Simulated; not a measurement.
## PbTiO3: pressure series

Base system: PbTiO₃ in the cubic perovskite structure (space group Pm-3m, No. 221; a = 3.919 Å).

Cell and atoms are relaxed at each pressure.

Computed with PBEsol, PAW, 420 eV (without spin-orbit coupling).

Notes on the quantities. enthalpy: H = E + PV relative to the base's energy.

| variant | band gap | volume per atom | enthalpy |
|---|---|---|---|
| base | 1.57 eV | 12.04 Å³ | – |
| pressure −2 GPa | 1.59 eV | 12.17 Å³ | -0.15 eV/atom |
| pressure −1 GPa | 1.58 eV | 12.10 Å³ | -0.08 eV/atom |
| pressure 0.9 GPa | 1.56 eV | 11.99 Å³ | +0.07 eV/atom |
| pressure 2.1 GPa | 1.55 eV | 11.91 Å³ | +0.16 eV/atom |
| pressure 4.5 GPa | 1.54 eV | 11.77 Å³ | +0.33 eV/atom |
| pressure 9 GPa | 1.50 eV | 11.53 Å³ | +0.66 eV/atom |
| pressure 15 GPa | 1.45 eV | 11.25 Å³ | +1.09 eV/atom |
| pressure 22.5 GPa | 1.38 eV | 10.94 Å³ | +1.61 eV/atom |
| pressure 30 GPa | 1.31 eV | 10.67 Å³ | +2.11 eV/atom |

Spin-orbit coupling, missing from the scalar runs, can matter with Pb. Load acts through the strain it causes; cell and atoms are relaxed under it. No phonon test of stability was made. Competing high-pressure phases were not computed. All final runs are without spin polarisation. Many cubic perovskites are stable only at high temperature; tilts and polar distortions were not tested. This is not the structure that PbTiO3 has at room temperature and ambient pressure.
